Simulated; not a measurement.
Starting geometry of a relaxation of a model of amorphous Si₂₄C₄₀, as a machine-learned potential (CHGNet) and a short ab initio anneal left it, thermal displacements included (the thermostat lags, so the frame can be far hotter than the set 300 K). It is a model cell: composition and starting density were chosen by hand, and all elements were melted together.

```xyz
64
Lattice="8.6086 0.0000 0.0000 0.0000 8.6086 0.0000 0.0000 0.0000 8.6086" Properties=species:S:1:pos:R:3 pbc="T T T"
Si     8.0922     5.7737     1.5699
Si     4.2492     2.0960     6.0460
Si     0.1471     0.0692     1.6217
Si     6.1998     7.7685     1.9423
Si     5.2535     1.3411     0.4745
Si     1.0385     4.1595     3.4606
Si     4.6199     5.4205     5.0623
Si     3.8471     4.9006     2.2319
Si     2.5124     0.6360     0.2431
Si     1.7139     2.0092     3.2863
Si     7.3944     2.6791     1.9562
Si     4.8519     2.0473     2.6476
Si     6.4049     8.1091     6.1841
Si     8.2120     6.4116     3.9314
Si     7.4566     0.8780     4.3919
Si     1.3656     4.5310     5.8153
Si     3.2583     5.5409     8.0788
Si     1.4450     3.6911     0.3432
Si     8.3464     5.8947     7.7418
Si     1.2205     2.3080     6.3276
Si     7.7809     1.8950     7.5525
Si     6.8729     3.8202     5.2955
Si     2.9148     8.5181     4.3612
Si     3.1534     7.7675     1.7860
C      3.1818     2.6243     2.4022
C      8.1431     7.9581     5.1609
C      7.3910     0.8884     2.6020
C      3.1423     7.3391     6.8723
C      6.7640     5.1024     8.2182
C      2.7628     5.7316     4.9182
C      5.9722     3.4996     3.3845
C      6.6125     6.0672     2.8228
C      2.4443     1.6521     5.1329
C      2.0890     7.1842     2.9801
C      5.5304     0.8019     5.0889
C      4.4809     6.9571     7.2051
C      4.9261     3.7229     6.2138
C      4.7288     8.3337     2.6853
C      1.0176     7.9357     7.0720
C      1.1288     1.8912     8.2596
C      3.2129     3.6010     1.0836
C      5.8688     4.1991     0.1071
C      6.5630     2.6487     0.1983
C      0.6049     6.9617     2.5560
C      4.6085     4.0311     7.7098
C      4.9628     7.3885     8.6024
C      4.1181     6.2978     0.9687
C      1.4381     5.1817     7.6249
C      6.1046     8.2426     0.2516
C      6.7046     5.5508     6.8823
C      7.9527     2.2269     5.7838
C      5.5478     6.4562     6.3367
C      3.7835     3.0209     8.4358
C      3.8200     1.7098     7.9092
C      4.6881     0.3048     3.9588
C      0.1520     3.9357     1.6394
C      2.3448     6.9888     5.5124
C      8.4289     4.7872     4.6208
C      8.4408     7.7895     7.8631
C      7.2629     8.5829     7.9530
C      2.6536     5.7337     3.4738
C      2.2906     8.0327     7.6459
C      0.9359     7.5747     5.7564
C      5.5012     5.0033     3.4189
```

Method: PBE, scalar-relativistic without spin-orbit coupling (plane waves to 420 eV, PAW). Sampling: one k-point at (1/4, 1/4, 1/4); Fermi-Dirac width 0.05 eV; no spin polarisation. The cell may change its shape at fixed volume.

Bonds are counted up to Si-Si 2.66 Å, Si-C 2.24 Å, C-C 1.80 Å.

Task: What does the relaxation do?

Result: The energy falls by 209 meV/atom in 26 steps, and the largest force component goes from 3.69 to 0.016 eV/Å. The calculation finished and met its thresholds. Stress components of up to 0.7 GPa stay. Mean coordination at one set of cut-offs (metal atoms count anions alone where O, N, F or Cl are present): Si 4.33 to 4.46, C 3.70 to 3.77. A later run seeded with moments lost them.

Task: Which 12 atoms move most, and how (Å, apart from the cell's own change and a common shift)?

Result: 
```
atom     dx     dy     dz
----  -----  -----  -----
C34   -0.19  -0.54  -0.33
C50    0.05   0.45   0.37
C25   -0.21  -0.32  -0.40
Si19   0.25   0.47  -0.16
C59    0.01   0.34   0.43
Si9   -0.12   0.37   0.18
Si1   -0.23  -0.27  -0.15
C61   -0.25  -0.25  -0.13
Si23  -0.25   0.22   0.07
Si22   0.06  -0.28  -0.18
C40   -0.13   0.26  -0.14
C38   -0.02  -0.25   0.19
```
